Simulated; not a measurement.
A geometry from early in the relaxation of NH3 on the 1x1 (110) surface of bcc Ta, one in a 2x2 cell, started at the site 'bridge Ta-Ta (span 2.9 Å)'.

```xyz
20
Lattice="5.7487 0.0000 0.0000 -1.9162 5.4200 0.0000 0.0000 0.0000 26.5000" Properties=species:S:1:pos:R:3 pbc="T T T"
Ta     0.9581     1.3550     9.8356
Ta     0.0000     4.0650     9.8356
Ta     3.8325     1.3550     9.8356
Ta     2.8744     4.0650     9.8356
Ta     0.0000     0.0000    12.0695
Ta    -0.9581     2.7100    12.0695
Ta     2.8744     0.0000    12.0695
Ta     1.9162     2.7100    12.0695
Ta     0.9623     1.3456    14.4561
Ta    -0.0124     4.0677    14.4360
Ta     3.8278     1.3681    14.4509
Ta     2.8858     4.0673    14.4388
Ta     0.0079    -0.0250    16.7646
Ta    -0.9707     2.7429    16.7471
Ta     2.8066    -0.0063    16.6513
Ta     1.9852     2.7238    16.6548
N     -0.4650     1.3284    18.9744
H      0.4792     1.3500    19.3748
H     -0.9630     2.1696    19.2978
H     -0.9618     0.5167    19.3604
```

Model: 20-atom slab, 6.8 Å thick at the start under the adsorbate (thin: gaps and levels are the slab's own), 5x5x1 mesh, Fermi-Dirac 0.1 eV, dipole correction, one frame; no symmetry held; no spin, no spin-orbit, no U, no dispersion correction.

Question: Which of the free atoms feel forces over three tenths of the largest in PBE, and what are they? Held atoms (counted from 1): 1, 2, 3, 4, 5, 6, 7, 8.

Answer: 

```tsv
atom	Fx (eV/Å)	Fy	Fz
N17	0.25	-0.20	-0.07
H19	-0.14	0.12	0.00
Ta14	-0.01	-0.01	-0.13
H20	-0.12	-0.02	-0.02
Ta16	0.07	0.01	0.03
```
